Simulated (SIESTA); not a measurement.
**SIESTA run on Cd (P-3m1, 2 atoms in the cell): self-consistent single point**

Computed with GGA PBE, numerical atomic orbitals DZP, PseudoDojo PBE standard norm-conserving potentials (rewritten from UPF to PSML) (SIESTA).

This input was run:

```
# files in the folder: Cd.psml (PseudoDojo PBE standard)
SystemName  Cd
SystemLabel siesta

NumberOfAtoms                2
NumberOfSpecies              1
%block ChemicalSpeciesLabel
  1 48 Cd
%endblock ChemicalSpeciesLabel
LatticeConstant              2.971060 Ang
%block LatticeVectors
     0.500000000   -0.866025257    0.000000000
     0.500000000    0.866025257    0.000000000
     0.000000000    0.000000000    1.885906040
%endblock LatticeVectors
AtomicCoordinatesFormat      Bohr
%block AtomicCoordinatesAndAtomicSpecies
     2.807244850    1.620766537    2.741590891  1
     2.807244850   -1.620766537    7.941300028  1
%endblock AtomicCoordinatesAndAtomicSpecies

XC.functional                GGA
XC.authors                   PBE
PAO.BasisSize                DZP
PAO.EnergyShift              0.01 Ry
MeshCutoff                   350 Ry
%block kgrid.MonkhorstPack
   11   0   0  0.0
    0  11   0  0.0
    0   0   5  0.0
%endblock kgrid.MonkhorstPack
OccupationFunction           MP
OccupationMPOrder            0
ElectronicTemperature        1160.45 K

MaxSCFIterations             150
SCF.Mixer.Method             Broyden
SCF.Mixer.Weight             0.25
SCF.Mixer.History            6
SCF.DM.Tolerance             1.0E-05
Diag.ParallelOverK           true
WriteForces                  true
```

Output (repeated stretches shortened):

```
reinit: Reading from file input.fdf

reinit: System Name: Cd
reinit: System Label: siesta

coor:   Atomic-coordinates input format  =     Cartesian coordinates
coor:                                            (in Bohr units)

siesta: Atomic coordinates (Bohr) and species
siesta:      2.80724   1.62077   2.74159  1        1
siesta:      2.80724  -1.62077   7.94130  1        2

siesta: System type = bulk

initatomlists: Number of atoms, orbitals, and projectors:      2    38    36

siesta: ******************** Simulation parameters ****************************
redata: Spin configuration                          = none
redata: Time-Reversal Symmetry                      = T
redata: Number of Atomic Species                    =        1
redata: Mesh Cutoff                                 =   350.0000 Ry
redata: Net charge of the system                    =     0.0000 |e|
redata: Min. number of SCF Iter                     =        0
redata: Max. number of SCF Iter                     =      150
redata: SCF convergence failure will abort job
redata: SCF mix quantity                            = Hamiltonian
redata: Mix DM or H after convergence               =   F
redata: Recompute H after scf cycle                 =   F
redata: Mix DM in first SCF step                    =   T
redata: No kicks to SCF
redata: DM Mixing Weight for Kicks                  =     0.5000
redata: Require Harris convergence for SCF          =   F
redata: Harris energy tolerance for SCF             =     0.000100 eV
redata: Require DM convergence for SCF              =   T
redata: DM tolerance for SCF                        =     0.000010
redata: Require EDM convergence for SCF             =   F
redata: EDM tolerance for SCF                       =     0.001000 eV
redata: Require H convergence for SCF               =   T
redata: Hamiltonian tolerance for SCF               =     0.001000 eV
redata: Require (free) Energy convergence for SCF   =   F
redata: (free) Energy tolerance for SCF             =     0.000100 eV
redata: Using DFT-D3 dispersion                     =   F
redata: Using Saved Data (generic)                  =   F
redata: Method of Calculation                       = Diagonalization
redata: Electronic Temperature                      =  1160.4500 K
redata: Number of TDED substeps                     =        3
redata: Dynamics option                             = Single-point calculation
redata: Save all siesta data in one NC              =   F
redata: ***********************************************************************

%block SCF.Mixers
  Broyden
%endblock SCF.Mixers

%block SCF.Mixer.Broyden
  # Mixing method
  method broyden

  # Mixing options
  weight 0.2500
  weight.linear 0.2500
  weight.prime 0.2500
  history 6
%endblock SCF.Mixer.Broyden

DM_history_depth set to one: no extrapolation allowed by default for geometry relaxation
Size of DM history Fstack: 1
Total number of electrons:    40.000000
Total ionic charge:    40.000000

* ProcessorY, Blocksize:    1  39

* Orbital distribution balance (max,min):    38    38

 Kpoints in:          330 . Kpoints trimmed:          303

siesta: k-grid: Number of k-points = 303
siesta: k-points from Monkhorst-Pack grid
siesta: k-cutoff (effective) =    14.008 Ang
siesta: k-point supercell and displacements
siesta: k-grid:    11     0     0      0.000
siesta: k-grid:     0    11     0      0.000
siesta: k-grid:     0     0     5      0.000

diag: Algorithm                                     = D&C
diag: Parallel over k                               =   F
diag: Use parallel 2D distribution                  =   F
diag: Parallel block-size                           = 39
diag: Parallel distribution                         =     1 x     1
diag: Used triangular part                          = Lower
diag: Absolute tolerance                            =  0.100E-15
diag: Orthogonalization factor                      =  0.100E-05
diag: Memory factor                                 =  1.0000

superc: Internal auxiliary supercell:     5 x     5 x     3  =      75
superc: Number of atoms, orbitals, and projectors:    150   2850   2700

                        Single-point calculation

superc: Internal auxiliary supercell:     5 x     5 x     3  =      75
superc: Number of atoms, orbitals, and projectors:    150   2850   2700

outcell: Unit cell vectors (Ang):
        1.485530   -2.573013    0.000000
        1.485530    2.573013    0.000000
        0.000000    0.000000    5.603140

outcell: Cell vector modules (Ang)   :    2.971060    2.971060    5.603140
outcell: Cell angles (23,13,12) (deg):     90.0000     90.0000    120.0000
outcell: Cell volume (Ang**3)        :     42.8336
new_DM -- step:     1
Initializing Density Matrix...

Attempting to read DM from file... Failed...
DM filled with atomic data:

InitMesh: MESH = 30 x 30 x 64 = 57600
InitMesh: Mesh cutoff (required, used) =   350.000   360.578 Ry

stepf: Methfessel-Paxton step function
       Using Hermite-Gauss polynomials of order  0

        iscf     Eharris(eV)        E_KS(eV)     FreeEng(eV)     dDmax    Ef(eV) dHmax(eV)
   scf:    1    -9525.188273    -9535.554236    -9535.557208  0.523095 -0.771361  9.418650
   scf:    2    -9540.680324    -9538.430751    -9538.433608  0.258834 -1.129645  4.132023
   scf:    3    -9539.412338    -9539.076728    -9539.079873  0.190044 -1.396991  0.218733
   scf:    4    -9539.077191    -9539.077914    -9539.081074  0.017303 -1.447322  0.103858
   scf:    5    -9539.073739    -9539.076933    -9539.080065  0.013175 -1.472541  0.217384
   scf:    6    -9539.079605    -9539.078656    -9539.081803  0.009845 -1.489953  0.016353
   scf:    7    -9539.078669    -9539.078665    -9539.081813  0.000754 -1.490785  0.000318
   scf:    8    -9539.078666    -9539.078665    -9539.081813  0.000019 -1.490799  0.000135
   scf:    9    -9539.078666    -9539.078666    -9539.081813  0.000005 -1.490803  0.000108

SCF Convergence by DM+H criterion
max |DM_out - DM_in|         :     0.0000054545
max |H_out - H_in|      (eV) :     0.0001082395
SCF cycle converged after 9 iterations

Using DM_out to compute the final energy and forces

siesta: E_KS(eV) =            -9539.0787

siesta: E_KS - E_eggbox =     -9539.0787

siesta: Atomic forces (eV/Ang):
     1    0.000000    0.000018   -0.087608
     2   -0.000000   -0.000016    0.088832
   Tot    0.000000    0.000001    0.001224
   Max    0.088832
   Res    0.050935    sqrt( Sum f_i^2 / 3N )
   Max    0.088832    constrained

Stress tensor Voigt[x,y,z,yz,xz,xy] (kbar):       21.91       21.66       85.29        0.00       -0.00        0.00
(Free)E + p*V (eV/cell)    -9540.2302
Target enthalpy (eV/cell)    -9539.0818

siesta: Program's energy decomposition (eV):
siesta: Ebs     =     -1438.084379
siesta: Eions   =     13706.056905
siesta: Ena     =      1833.197168
siesta: Ekin    =      3347.098921
siesta: Enl     =       227.795041
siesta: Eso     =         0.000000
siesta: Edftu   =         0.000000
siesta: DEna    =        76.448932
siesta: DUscf   =         1.629184
siesta: DUext   =         0.000000
siesta: Ex      =     -1247.750520
siesta: Ec      =       -71.440486
siesta: Exc     =     -1319.191006
siesta: Eharris =     -9539.078666
siesta: Etot    =     -9539.078666
siesta: FreeEng =     -9539.081813

siesta: Atomic forces (eV/Ang):
siesta:      1    0.000000    0.000018   -0.087608
siesta:      2   -0.000000   -0.000016    0.088832
siesta: ----------------------------------------
siesta:    Tot    0.000000    0.000001    0.001224

siesta: Stress tensor (static) (eV/Ang**3):
siesta:     0.013678    0.000000    0.000000
siesta:     0.000000    0.013519    0.000000
siesta:    -0.000000    0.000000    0.053236

siesta: Cell volume =         42.833630 Ang**3

siesta: Pressure (static):
siesta:                Solid            Molecule  Units
siesta:          -0.00029201         -0.00031259  Ry/Bohr**3
siesta:          -0.02681106         -0.02870033  eV/Ang**3
siesta:         -42.95604909        -45.98299353  kBar
```

The run converged in 9 iterations.

The starting cell has typed, rounded lattice constants, without a prior relaxation at this level. Its lattice was rescaled by up to half a per cent. One atom was moved a little off its site on purpose. Values carry the incompleteness of an atom-centred basis. With a pressure of about -4 GPa the cell is away from its equilibrium volume at this level.
